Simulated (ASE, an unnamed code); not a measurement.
One thermal frame of composition Na3Si6B5O21, cell Na6Si12B10O42, held well above this temperature first, at a temperature that wasn't checked against the liquidus, so perhaps supercooled [in the CHGNet run: some atoms moved, others hardly; mean temperature 1150 K (target 1170 K); density 2.01 g/cm³, volume +6 % from the start cell's], 1170 K, computed in the unnamed code (plane waves, PAW) at several levels on the same positions and k-sampling (Γ only); no spin polarisation or spin-orbit coupling.

Warnings of the HSE06 run: stress exchange threshold loose, stress scf threshold loose. Warnings of the PBE0 run: stress exchange threshold loose, stress scf threshold loose. 

The frame comes from MD with CHGNet (ASE). The base level is PBE (cutoff 420 eV), whose static pressure on this k-sampling is -1.9 GPa. On the run's last frame a denser k-mesh moved the forces by 0.006 eV/Å rms, the static pressure by 0.00 GPa and the free energy by -1 meV/atom, which is about how far such values are converged. That check is the base level's; hybrids converge more slowly with the size of the cell. Differences between levels on one k-sampling err less than the absolute values. Cutoffs of the other levels: 500 eV for r2SCAN, the files' default (420 eV for most) otherwise. Volume per atom 14.81 Å³.

```json
[
 {"level": "PBE", "static pressure less the base's (GPa)": "0", "rms force change from the base (eV/Å)": "0", "gap at the supercell's Γ (eV)": "2.48", "cost": "(base)"},
 {"level": "r2SCAN", "static pressure less the base's (GPa)": "…", "rms force change from the base (eV/Å)": "0.20", "gap at the supercell's Γ (eV)": "…", "cost": "very roughly 60 core-seconds"},
 {"level": "HSE06", "static pressure less the base's (GPa)": "…", "rms force change from the base (eV/Å)": "…", "gap at the supercell's Γ (eV)": "…", "cost": "about 4 core-minutes (a rough figure)"},
 {"level": "PBEsol", "static pressure less the base's (GPa)": "…", "rms force change from the base (eV/Å)": "…", "gap at the supercell's Γ (eV)": "…", "cost": "around 17 core-seconds (rough)"},
 {"level": "LDA", "static pressure less the base's (GPa)": "…", "rms force change from the base (eV/Å)": "0.22", "gap at the supercell's Γ (eV)": "…", "cost": "very roughly 15 core-seconds"},
 {"level": "PBE0", "static pressure less the base's (GPa)": "…", "rms force change from the base (eV/Å)": "…", "gap at the supercell's Γ (eV)": "…", "cost": "around 4 core-minutes (rough)"}
]
```

Q: Complete the blanks.

A: 
- r2SCAN, static pressure less the base's (GPa): -3.7
- r2SCAN, gap at the supercell's Γ (eV): 3.03
- HSE06, static pressure less the base's (GPa): -4.0
- HSE06, rms force change from the base (eV/Å): 0.25
- HSE06, gap at the supercell's Γ (eV): 4.06
- PBEsol, static pressure less the base's (GPa): -2.0
- PBEsol, rms force change from the base (eV/Å): 0.07
- PBEsol, gap at the supercell's Γ (eV): 2.50
- LDA, static pressure less the base's (GPa): -5.3
- LDA, gap at the supercell's Γ (eV): 2.39
- PBE0, static pressure less the base's (GPa): -4.0
- PBE0, rms force change from the base (eV/Å): 0.25
- PBE0, gap at the supercell's Γ (eV): 4.84

The unnamed code is a program for electronic structure.
